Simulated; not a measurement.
Ta: response to strain

Consider Ta in the bcc (W type) structure (space group Im-3m, No. 229; a = 3.320 Å; relaxed with 0.1 eV smearing). Axes: x, y, z lie along the cube axes.

Strains are applied to the cell and any free atomic positions relax; under biaxial strain the out-of-plane vector relaxes too.

Computed with DFT with PBE, PAW potentials and a 420 eV plane-wave cutoff, no spin-orbit coupling.

Candidates:
(a) biaxial strain +1.00 %, plane normal [001], relaxed out of plane
(b) biaxial strain −0.50 %, plane normal [001], relaxed out of plane
(c) biaxial strain +0.50 %, plane normal [001], relaxed out of plane
(d) biaxial strain −3.00 %, plane normal [001], relaxed out of plane
(e) biaxial strain +1.50 %, plane normal [001], relaxed out of plane

Notes on the quantities. in-plane stress: mean in-plane stress (compression positive).

**Question.** Order them by in-plane stress, highest first.

**Answer.** (d) biaxial strain −3.00 %, plane normal [001], relaxed out of plane (+7.5 GPa), (b) biaxial strain −0.50 %, plane normal [001], relaxed out of plane (+1.2 GPa), (c) biaxial strain +0.50 %, plane normal [001], relaxed out of plane (-1.1 GPa), (a) biaxial strain +1.00 %, plane normal [001], relaxed out of plane (-2.2 GPa), (e) biaxial strain +1.50 %, plane normal [001], relaxed out of plane (-3.2 GPa)

Stability against distortions was not tested. The final runs are not spin-polarised.
